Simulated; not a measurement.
Several settings converged on a (111) slab of Mg2Si (cut from a parent of space group no. 225; 9 atoms in the cell)

```xyz
9
Lattice="4.4767 0.0000 0.0000 2.2383 3.8769 0.0000 0.0000 0.0000 23.1380" Properties=species:S:1:pos:R:3 pbc="T T T"
Mg     4.4767     2.5846     7.0000
Mg     2.2383     1.2923     8.8276
Mg     0.0000     0.0000    10.6552
Mg     4.4767     2.5846    12.4828
Mg     2.2383     1.2923    14.3104
Mg     0.0000     0.0000    16.1380
Si     0.0000     0.0000     7.9138
Si     2.2383     1.2923    11.5690
Si     4.4767     2.5846    15.2242
```

Base method: LDA (PW92), default PAW files made with PBE (plane waves).

Base settings: basis.ecutwfc = 420 eV; kpoints.mp_grid.grid = 6 6 1; hamiltonian.xc = lda; hamiltonian.pseudopotentials = {kind: paw} (the program's default PAW files); scf.occupations.method = fermi_dirac; scf.occupations.width = 0.01 eV.

The count of work is k-points × plane waves × bands × iterations; it is no time. 

**The k-point mesh**

Only quantities that move along the ladder and can be compared are tabulated.

| kpoints.mp_grid.grid | free energy less the last step's (meV/atom) | largest difference of a force vector from the last step's (eV/Å) | count of work / last |
|---|---|---|---|
| 2 2 1 | 351.94 | 0.502 | 0.067 |
| 3 3 1 | 93.59 | 0.130 | 0.087 |
| 4 4 1 | 34.09 | 0.036 | 0.12 |
| 5 5 1 | 11.72 | 0.015 | 0.17 |
| 6 6 1 | 4.71 | 0.010 | 0.23 |
| 7 7 1 | 2.15 | 0.006 | 0.23 |
| 9 9 1 | 0.46 | 0.002 | 0.40 |
| 10 10 1 | 0.22 | 0.001 | 0.47 |
| 12 12 1 | 0.05 | 0.000 | 0.63 |
| 14 14 1 | 0.01 | 0.000 | 0.80 |
| 16 16 1 | 0.00 | 0.000 | 1.0 |

Coarsest kpoints.mp_grid.grid that holds the forces within 0.005 eV/Å of the last step, with all finer ones: 9 9 1, at 0.40 of the last step's count of work; the step before is off by 0.006 eV/Å.

Coarsest kpoints.mp_grid.grid that holds the free energy within 1 meV/atom of the last step, with all finer ones: 9 9 1, at 0.40 of the last step's count of work; the step before is off by 2.2 meV/atom.

**The depth of the slab**

On a (111) slab of Mg2Si (cut from a parent of space group no. 225; 3 atoms in the cell), and deeper slabs.

Surface energy = (E_slab − N e_bulk)/2A, with e_bulk from the bulk crystal on its finest mesh (195 k-points); errors per atom of slab and bulk, whose meshes differ, grow with N.

The mesh stays at the base's 6 6 1, which leaves the 9-atom slab 4.71 meV/atom too high. An error of this size per atom is enough to explain the surface energy's rise from 9 atoms on, so that rise is no sign of a real effect of depth.

Only quantities that move along the ladder and can be compared are tabulated.

```tsv
atoms	unrelaxed surface energy (J/m²)	gap on the mesh (eV)	count of work / last
3	0.803	0.240	0.031
6	0.787	0.566	0.082
9	0.784	0.425	0.17
12	0.787	0.368	0.29
15	0.792	0.308	0.41
21	0.802	0.252	0.72
24	0.808	0.236	1.0
```

Smallest size that holds the gap on the mesh within 0.1 eV of the last step, with all finer ones: 15, at 0.41 of the last step's count of work; the step before is off by 0.13 eV.

Smallest size that holds the unrelaxed surface energy within 0.01 J/m²: not settled: the last two steps still differ by 0.005 J/m², over half the tolerance, and the mesh's error grows with the number of atoms, so the ladder does not show it.

On the base run: the starting cell has typed, rounded lattice constants, without a prior relaxation at this level. The slab is cut from that crystal, and its faces are unrelaxed. Its lattice was rescaled by up to half a per cent. Spin polarisation is off, though cut faces can carry moments; a gap of a slab can lie between surface states.

Keys are those of the program.
